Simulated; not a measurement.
Take MoS₂ in the 2H-MoS2 type structure (space group P6_3/mmc, No. 194; a = 3.149 Å, c = 12.092 Å; layered, stacked along the Cartesian z axis) as the base.

(Cell as relaxed with PBE-D3(BJ).)

Levels (PAW, earlier PAW set): PBE-D3(BJ) (420 eV, scalar-relativistic without spin-orbit coupling); r2SCAN+rVV10 (500 eV, spin-orbit coupling left out).

Each level relaxes its own structure.

```json
[
 {"base": "volume per atom", "PBE-D3(BJ)": "17.31 Å³", "r2SCAN+rVV10": "18.08 Å³"},
 {"base": "lattice parameter a", "PBE-D3(BJ)": "314.9 pm", "r2SCAN+rVV10": "317.3 pm"},
 {"base": "band gap", "PBE-D3(BJ)": "0.78 eV", "r2SCAN+rVV10": "1.01 eV"}
]
```

Modification: a hydrostatic pressure of 1.8 GPa.

| quantity | PBE-D3(BJ) | r2SCAN+rVV10 |
|---|---|---|
| lattice parameter a | 313.3 pm | 315.8 pm |
| hole mass (principal values) | 0.53, 0.53, 1.1 mₑ (at Γ) | 0.59, 0.59, 0.94 mₑ (at Γ) |
| valence-band top at Γ (three highest levels, from the VBM) | 0.00, -0.99, -1.44 eV | 0.00, -1.24, -1.30 eV |

PBE-D3(BJ)'s lattice parameter a lies 2.5 pm below r2SCAN+rVV10's (0.8 %). Neither level is exact; r2SCAN+rVV10 is the comparison here, not a measurement.

Load acts through the strain it causes; cell and atoms are relaxed under it. Effective masses come from finite differences of ±0.01 Å⁻¹. No phonon test of stability was made.
